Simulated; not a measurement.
The program is run on CdS (P1, 2 atoms in the cell), and the run fails. The aim is a self-consistent single point with DFT, PBE, plane waves, PAW files.

Cell that was meant: a = 4.1620 Å, b = 4.1620 Å, c = 4.1620 Å, α = 60.00°, β = 60.00°, γ = 60.00°.

Part of the input:

Input:
```yaml
# Cd2S
crystal:
  lattice:
    - [0.00000000, 2.94295500, 2.94295500]
[...]
  atoms:
    - { symbol: Cd, position: [0.00571300, -0.00204100, -0.00100000] }
    - { symbol: S, position: [0.24428700, 0.25204100, 0.25100000] }
    - { symbol: Cd, position: [0.03941300, 0.01006300, -0.05771900] }
basis:
  ecutwfc: 420.0
kpoints:
```

Log, with long lists cut:

```
SCF iter   1: F=—  HF=3023.965179 eV  |F-HF|=—  |Δ(HF+E_count)|=         —  Δρ=5.14e-1  dr2=6.16e1  ethr=3.10e-3  ⟨swp⟩=7.0  Hψ=36643  notcnv=0  defer=490
all-band conjugate gradients solve this SCF's bands
   [... lines left out ...]
SCF iter   9: F=—  HF=2924.856501 eV  |F-HF|=—  |Δ(HF+E_count)|=   1.65e-4  Δρ=1.37e-4  dr2=6.16e-6  ethr=8.36e-8  ⟨swp⟩=2.9  Hψ=9207  notcnv=0  defer=516
SCF iter  10: F=—  HF=2924.856505 eV  |F-HF|=—  |Δ(HF+E_count)|=   3.78e-6  Δρ=2.19e-5  dr2=1.86e-7  ethr=1.34e-8  ⟨swp⟩=3.4  Hψ=11427  notcnv=0  defer=516
SCF iter  11: F=2924.856505 eV  HF=2924.856505 eV  |F-HF|=2.39e-9  |Δ(HF+E_count)|=   5.27e-8  Δρ=4.06e-6  dr2=5.60e-9  ethr=2.17e-10  ⟨swp⟩=24.8  Hψ=44784  notcnv=0
Error: refused after 11 iterations: one_centre_occupation = 4.64e0 (threshold 2.00e0); read on the Cd atom at site 0 (counted from 0), in its partial waves of l = 3. The loop had accepted its state. The figure is how many electrons the atom's PAW partial-wave expansion lays in one spin orbital inside its sphere. Of a state that the partial waves describe, at an atom whose sphere does not reach far into another's, it is at most what a level can hold: about one, and more with the corrected tetrahedra; the threshold leaves room over one. Most likely the run has filled a ghost state, a level that the dataset's projectors bind and the atom lacks (a dataset that is sound under one [...]
```

Task: Diagnose the run.

Result: The fault is one atom entered twice. Two nuclei at or near one point give a huge ion-ion repulsion and overlapping cores, and the electron count is too high as well. To fix it, remove the duplicate atom. The run ended without a result after 11 iterations.

An input that runs soundly differs in these lines (not the only fix; some lines may just follow from the change or write a value another way):
```diff
-# Cd2S
+# CdS
-    - { symbol: Cd, position: [0.03941300, 0.01006300, -0.05771900] }
```

With that input, the run converged in 7 iterations: free energy E − TS (on the zero of these files) -9157.8930 eV; top of the valence band (on the code's own zero) 6.50 eV; gap on the k-point mesh 1.50 eV; pressure 1.21 GPa; largest force (vector length) 0.168 eV/Å (DFT, PBE, plane waves, PAW files).

On the sound input: the starting cell comes from a database of computed structures (which also holds hypothetical and non-ambient phases and stackings), without a prior relaxation at this level. Its atoms were displaced at random from the sites of space group no. 216. The program's pressure includes its estimate of the finite-basis (Pulay) stress. The shifted mesh does not hold Γ, so a gap read on it misses any band edge there.
